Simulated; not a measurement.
**(MgO)15/(ZnO)5 rock salt (001) superlattice on MgO (ZnO held in this type, which need not be the stable form)**

A (001) superlattice of 15 layers of MgO and 5 of ZnO (both in the rock salt type), in-plane lattice that of MgO; the cell holds Mg15O20Zn5 (ZnO held in this type, which need not be the stable form). Offsets are the edge of ZnO less that of MgO.

Values marked by level come from PBE (plane waves to 420 eV, PAW); HSE06 (plane waves to 420 eV, PAW); HSE06 with spin-orbit coupling (plane waves to 420 eV, PAW). Geometries and values that name no level are of the first. Values not marked SOC have no spin–orbit coupling; PBE gaps are too small against experiment. Its k-point mesh 8×8×1, Fermi–Dirac width 0.01 eV. HSE06 ran on meshes of its own (6×6×1, 7×7×5); its edges and gaps are taken over the mesh and over extra points off it, mostly where PBE has its edges.

```
Quantity                                                                                  Value
------------------------------------------------------------------------  ---------------------
period                                                                                  42.97 Å
in-plane lattice vector                                                                 3.008 Å
strain of bulk ZnO held on this lattice, in plane and along the normal    -1.76 %, then +2.43 %
PBE gap of the superlattice over the mesh and listed points off it                      1.37 eV
HSE06 gap of the superlattice over the mesh and listed points off it                    3.05 eV
HSE06+SOC gap of the superlattice over the mesh and listed points off it                3.05 eV
valence offset, ZnO less MgO (PBE)                                                     +0.81 eV
valence offset, ZnO less MgO (HSE06 edges on the PBE line-up)                          +0.75 eV
```

```yaml
crystal:
  lattice:
    - [3.00776, 0.00000, 0.00000]
    - [0.00000, 3.00776, 0.00000]
    - [0.00000, 0.00000, 42.97482]
  atoms:
    - { symbol: Mg, position: [0.00000, 0.00000, 0.00029] }
    - { symbol: O, position: [0.50000, 0.50000, 0.00088] }
    - { symbol: Mg, position: [0.50000, 0.50000, 0.05028] }
    - { symbol: O, position: [0.00000, 0.00000, 0.05018] }
    - { symbol: Mg, position: [0.00000, 0.00000, 0.09971] }
    - { symbol: O, position: [0.50000, 0.50000, 0.09974] }
    - { symbol: Mg, position: [0.50000, 0.50000, 0.14922] }
    - { symbol: O, position: [0.00000, 0.00000, 0.14922] }
    - { symbol: Mg, position: [0.00000, 0.00000, 0.19872] }
    - { symbol: O, position: [0.50000, 0.50000, 0.19872] }
    - { symbol: Mg, position: [0.50000, 0.50000, 0.24822] }
    - { symbol: O, position: [0.00000, 0.00000, 0.24822] }
    - { symbol: Mg, position: [0.00000, 0.00000, 0.29772] }
    - { symbol: O, position: [0.50000, 0.50000, 0.29772] }
    - { symbol: Mg, position: [0.50000, 0.50000, 0.34722] }
    - { symbol: O, position: [0.00000, 0.00000, 0.34722] }
    - { symbol: Mg, position: [0.00000, 0.00000, 0.39672] }
    - { symbol: O, position: [0.50000, 0.50000, 0.39672] }
    - { symbol: Mg, position: [0.50000, 0.50000, 0.44623] }
    - { symbol: O, position: [0.00000, 0.00000, 0.44623] }
    - { symbol: Mg, position: [0.00000, 0.00000, 0.49573] }
    - { symbol: O, position: [0.50000, 0.50000, 0.49573] }
    - { symbol: Mg, position: [0.50000, 0.50000, 0.54522] }
    - { symbol: O, position: [0.00000, 0.00000, 0.54523] }
    - { symbol: Mg, position: [0.00000, 0.00000, 0.59473] }
    - { symbol: O, position: [0.50000, 0.50000, 0.59471] }
    - { symbol: Mg, position: [0.50000, 0.50000, 0.64417] }
    - { symbol: O, position: [0.00000, 0.00000, 0.64427] }
    - { symbol: Mg, position: [0.00000, 0.00000, 0.69415] }
    - { symbol: O, position: [0.50000, 0.50000, 0.69357] }
    - { symbol: Zn, position: [0.50000, 0.50000, 0.74443] }
    - { symbol: O, position: [0.00000, 0.00000, 0.74406] }
    - { symbol: Zn, position: [0.00000, 0.00000, 0.79560] }
    - { symbol: O, position: [0.50000, 0.50000, 0.79566] }
    - { symbol: Zn, position: [0.50000, 0.50000, 0.84722] }
    - { symbol: O, position: [0.00000, 0.00000, 0.84722] }
    - { symbol: Zn, position: [0.00000, 0.00000, 0.89884] }
    - { symbol: O, position: [0.50000, 0.50000, 0.89879] }
    - { symbol: Zn, position: [0.50000, 0.50000, 0.95001] }
    - { symbol: O, position: [0.00000, 0.00000, 0.95038] }
```
